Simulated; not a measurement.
Start of a relaxation of (Ga,B)As alloy cell Ga3As4B (zinc blende start), prepared with a machine-learned potential:

```yaml
crystal:
  lattice:
    - [0.00000, 5.49430, 5.49430]
    - [5.53699, -0.02208, 5.51638]
    - [5.53699, 5.51638, -0.02208]
  atoms:
    - { symbol: B, position: [0.99842, 0.00158, 0.00158] }
    - { symbol: Ga, position: [0.99990, 0.00616, 0.49404] }
    - { symbol: Ga, position: [0.99990, 0.49404, 0.00616] }
    - { symbol: Ga, position: [0.00290, 0.49710, 0.49710] }
    - { symbol: B, position: [0.49842, 0.00158, 0.00158] }
    - { symbol: Ga, position: [0.49990, 0.00616, 0.49404] }
    - { symbol: Ga, position: [0.49990, 0.49404, 0.00616] }
    - { symbol: Ga, position: [0.50290, 0.49710, 0.49710] }
    - { symbol: As, position: [0.15583, 0.09417, 0.09417] }
    - { symbol: As, position: [0.10991, 0.10773, 0.67244] }
    - { symbol: As, position: [0.10991, 0.67244, 0.10773] }
    - { symbol: As, position: [0.12321, 0.62679, 0.62679] }
    - { symbol: As, position: [0.65583, 0.09417, 0.09417] }
    - { symbol: As, position: [0.60991, 0.10773, 0.67244] }
    - { symbol: As, position: [0.60991, 0.67244, 0.10773] }
    - { symbol: As, position: [0.62321, 0.62679, 0.62679] }
```

Level of theory: PBE (plane waves to 420 eV, PAW). No spin–orbit coupling. Its k-point mesh 4×4×4, Fermi–Dirac width 0.01 eV.

Held fixed: nothing of the cell; free forces relaxed under 0.03 eV/Å.

What does it relax into, and how much energy is released?

The energy falls by 0.530 eV, and the end has space group Amm2, which the start had and the run cannot lower.

```yaml
crystal:
  lattice:
    - [0.00000, 5.50626, 5.50626]
    - [5.54910, -0.00489, 5.51115]
    - [5.54910, 5.51115, -0.00489]
  atoms:
    - { symbol: B, position: [0.00307, 0.99693, 0.99693] }
    - { symbol: Ga, position: [0.99931, 0.00037, 0.50101] }
    - { symbol: Ga, position: [0.99931, 0.50101, 0.00037] }
    - { symbol: Ga, position: [0.00125, 0.49875, 0.49875] }
    - { symbol: B, position: [0.50307, 0.99693, 0.99693] }
    - { symbol: Ga, position: [0.49931, 0.00037, 0.50101] }
    - { symbol: Ga, position: [0.49931, 0.50101, 0.00037] }
    - { symbol: Ga, position: [0.50125, 0.49875, 0.49875] }
    - { symbol: As, position: [0.14320, 0.10680, 0.10680] }
    - { symbol: As, position: [0.11424, 0.11300, 0.65853] }
    - { symbol: As, position: [0.11424, 0.65853, 0.11300] }
    - { symbol: As, position: [0.12539, 0.62461, 0.62461] }
    - { symbol: As, position: [0.64320, 0.10680, 0.10680] }
    - { symbol: As, position: [0.61424, 0.11300, 0.65853] }
    - { symbol: As, position: [0.61424, 0.65853, 0.11300] }
    - { symbol: As, position: [0.62539, 0.62461, 0.62461] }
```
